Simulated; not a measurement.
PbSe: energy against strain

PbSe (rock salt, Fm-3m, 30.048 Å³/atom at rest, cube axes along x, y and z) under a strain ε along a cube axis (axis z), the other axes held. PBE in a plane-wave DFT program (PAW, default set), 420 eV, 9×9×9 Γ-centred mesh, Fermi-Dirac smearing 0.05 eV; ions are relaxed within the symmetry of each cell.

Here s stands for strain and y for E less E0.

| strain (%) | E less E0 (meV/atom) |
|---|---|
| -1.50 | 2.57 |
| -1.00 | 1.11 |
| -0.50 | 0.27 |
| 0.00 | 0.00 |
| 0.50 | 0.27 |
| 1.00 | 1.05 |
| 1.50 | 2.30 |
| 3.00 | ? |

The 7 complete rows are fitted with a parabola, y against s. Least squares gives y = -0.001 - 0.0664·s + 1.0824·s². Residuals (row less fit): 0.036, -0.038, -0.033, 0.001, 0.034, 0.035, -0.035; standard error 0.043 (degrees of freedom: 4). Twice the quadratic coefficient over the volume, 2 × 1.0824 meV × 10⁴ × 0.1602 / 30.048 Å³, is the elastic constant C11 = 115 ± 2.0 GPa.

Problem. What does the fit predict for y at s = 3.00, and how far is the calculated value from it?

Solution. y = -0.001 - 0.0664 × 3.0 + 1.0824 × 3.0² = 9.541 meV/atom. The calculation gives 8.57 meV/atom, 0.971 meV/atom below the prediction (11.3 % of the range of y in the table). The row lies outside the fitted rows, so this is an extrapolation. From the scatter of the fitted rows alone, a prediction at this place has a standard error of 0.164 meV/atom, so the miss is 5.9 times that.

One order more, fitted to all 13 runs of the series, follows each within 0.01, so the miss is the next term of a smooth law. Rows are the converged runs of the series near zero and its far end; series whose fitted rows scatter by over a few per cent of the range, as at a crossing or softening among them, aren't shown in this form. Most that stay on the fit to the last digits aren't either.
